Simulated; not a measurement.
A user runs the unnamed code on a (001) slab of CoSi (cut from a parent of space group no. 198; 24 atoms in the cell) and asks whether the run is sound. The aim is a self-consistent single point with DFT, PBE, plane waves, PAW files.

The input file:

Unnamed-code input:
```yaml
crystal:
  lattice:
    - [4.374792, 0.000000, 0.000000]
    - [0.000000, 4.374792, 0.000000]
    - [0.000000, 0.000000, 21.870400]
  atoms:
    - { symbol: Co, position: [0.854100, 0.645900, 0.270347] }
    - { symbol: Co, position: [0.645900, 0.354100, 0.370556] }
    - { symbol: Co, position: [0.354100, 0.854100, 0.328828] }
    - { symbol: Co, position: [0.145900, 0.145900, 0.228620] }
    - { symbol: Co, position: [0.854100, 0.645900, 0.470760] }
    - { symbol: Co, position: [0.645900, 0.354100, 0.570968] }
    - { symbol: Co, position: [0.354100, 0.854100, 0.529240] }
    - { symbol: Co, position: [0.145900, 0.145900, 0.429037] }
    - { symbol: Co, position: [0.854100, 0.645900, 0.671172] }
    - { symbol: Co, position: [0.645900, 0.354100, 0.771380] }
    - { symbol: Co, position: [0.354100, 0.854100, 0.729653] }
    - { symbol: Co, position: [0.145900, 0.145900, 0.629449] }
    - { symbol: Si, position: [0.156540, 0.343460, 0.330959] }
    - { symbol: Si, position: [0.343460, 0.656540, 0.230755] }
    - { symbol: Si, position: [0.656540, 0.156540, 0.268216] }
    - { symbol: Si, position: [0.843460, 0.843460, 0.368420] }
    - { symbol: Si, position: [0.156540, 0.343460, 0.531376] }
    - { symbol: Si, position: [0.343460, 0.656540, 0.431167] }
    - { symbol: Si, position: [0.656540, 0.156540, 0.468629] }
    - { symbol: Si, position: [0.843460, 0.843460, 0.568833] }
    - { symbol: Si, position: [0.156540, 0.343460, 0.731788] }
    - { symbol: Si, position: [0.343460, 0.656540, 0.631580] }
    - { symbol: Si, position: [0.656540, 0.156540, 0.669041] }
    - { symbol: Si, position: [0.843460, 0.843460, 0.769250] }
basis:
  ecutwfc: 65.0
kpoints:
  mp_grid: { grid: [7, 7, 1] }
hamiltonian:
  xc: pbe
  pseudopotentials: { paw: { folder: ./paw }, kind: paw }
scf:
  occupations: { method: cold, width: 0.1 }
output:
  forces: true
  eigenvalues: true
  stress: true
```

Output, abridged:

```
   [... lines left out ...]
WARN basis.ecutwfc = 65 eV is below the records' recommended cutoff, and the density's cutoff is lower with it unless basis.ecutrho_ratio is high enough to …
WARN dft: RAYON_NUM_THREADS=1 ignored (pool sized by the plan → 1); use --threads N
Pseudopotentials: kind: paw
Pseudopotential: Co, paw, valence charge 17
Pseudopotential: Si, paw, valence charge 4
Crystal: 24 atoms, lattice volume = 418.573 Å³
Basis set: ecut = 65 eV, 493 PW (Γ), exchange–correlation on 24×24×120 points (8 copies of the dense FFT grid, shifted against one another)
Bands: 152, of which v1, the nominal top of the filled ones, is band 126 counted from 1 (125 counted from 0)
Symmetry: 2 space group operations
Space group: P21 (ITA 4), of the structure as read, at distance tolerance 7.5e-5 Å
k-points: 16 of 49 (time reversal used)
Initial density: superposition of atomic densities (neutral atoms: chi_scale 0, normalization atom)
Initial wavefunctions: pseudopotential atomic-orbital guess
Eigensolver: davidson
Functional: x = pbe(κ = 0.804, μ = 0.2195149727645171), c = pbe(β = 0.06672455060314922)
SCF iter   1: F=—  HF=-65545.192504 eV  |F-HF|=—  |Δ(HF+E_count)|=         —  Δρ=1.80e0  dr2=9.66e3  ethr=3.10e-3  ⟨swp⟩=1.0  Hψ=7953  notcnv=0
all-band conjugate gradients solve this SCF's bands
preconditioner: auto → LDOS
SCF iter   2: F=—  HF=-58826.075205 eV  |F-HF|=—  |Δ(HF+E_count)|=    6.72e3  S|Δr|=    0.00e0  Δρ=2.31e-1  dr2=5.03e2  ethr=3.10e-3  ⟨swp⟩=20.7  Hψ=17972  notcnv=0  defer=301
   [... lines left out ...]
SCF iter  12: F=—  HF=-58706.999564 eV  |F-HF|=—  |Δ(HF+E_count)|=   1.38e-5  S|Δr|=    0.00e0  Δρ=2.23e-5  dr2=5.07e-6  ethr=1.99e-8  ⟨swp⟩=3.1  Hψ=4145  notcnv=0  defer=285
SCF iter  13: F=—  HF=-58706.999562 eV  |F-HF|=—  |Δ(HF+E_count)|=   1.41e-6  S|Δr|=    0.00e0  Δρ=6.82e-6  dr2=4.82e-7  ethr=2.01e-9  ⟨swp⟩=3.8  Hψ=4755  notcnv=0  defer=285
SCF iter  14: F=-58706.999562 eV  HF=-58706.999562 eV  |F-HF|=2.59e-8  |Δ(HF+E_count)|=   8.85e-8  S|Δr|=    0.00e0  Δρ=2.17e-6  dr2=3.91e-8  ethr=3.97e-11  ⟨swp⟩=32.6  Hψ=22658  notcnv=0
SCF 1 converged in 14 iterations: F = -58706.999562 eV  dr2 = 3.91e-8
Stability not checked (fill_not_monotonic)
Free energy (F): -58706.999562 eV
Internal energy: -58706.998461 eV  (E = F + TS)
E sigma→0 (E₀):  -58706.999195 eV
Entropy (-TS):   -0.001101 eV (-0.046 meV/atom)
Fermi energy:    9.407014 eV
--- Forces (eV/Å), atoms counted from 1 ---
  atom   1  Co     7.71870437     3.94732940    16.66887612
  atom   2  Co    -1.26226321     0.91159590     3.18565238
  atom   3  Co     0.94006928     0.68524210    -0.83616304
   [... lines left out ...]
  atom  24  Si    -3.86769163    -1.97057976    -1.77681568
--- Stress (GPa, compression-positive) ---
     -303.916813       0.000000       0.000000
        0.000000    -293.854487       1.123350
        0.000000       1.123350    -247.404996
  P = ⅓ Tr σ = -281.7254 GPa (-2817.254 kbar)
  The stress holds the Pulay correction. Without it, at fixed plane waves, as pw.x and ABINIT print it: P = -4835.4058 GPa
```

### Question
Can these results be used? Check the input.

### Answer
The run is not sound. The fault is a basis or grid far too coarse for these potentials. Far below the cutoff that the potentials were made for, the basis cannot represent the orbitals near the nuclei, and energies, forces and above all the stress go wrong. To fix it, restore the cutoff that the potentials need and check convergence. The run converged in 14 iterations without an error; against the sound input the free energy goes up by 435 eV/atom and the largest force goes from 1.180 to 25.83 eV/Å.

The sound input it was made from differs as follows (other fixes are possible):
```diff
-basis:
-  ecutwfc: 65.0
```

With that input, the run converged in 18 iterations: free energy E − TS (on the zero of these files) -69153.0926 eV; Fermi level (on the code's own zero) 8.71 eV; pressure averaged over the cell with its vacuum 2.10 GPa; largest force (vector length) 1.180 eV/Å (DFT, PBE, plane waves, PAW files).

On the sound input: the starting cell comes from a database of computed structures (which also holds hypothetical and non-ambient phases and stackings), without a prior relaxation at this level. The slab is cut from that crystal, and its faces are unrelaxed. Its lattice was rescaled in the plane by a random factor within 2.5 % of one. Spin polarisation is off. Forces in this geometry exceed 1 eV/Å.
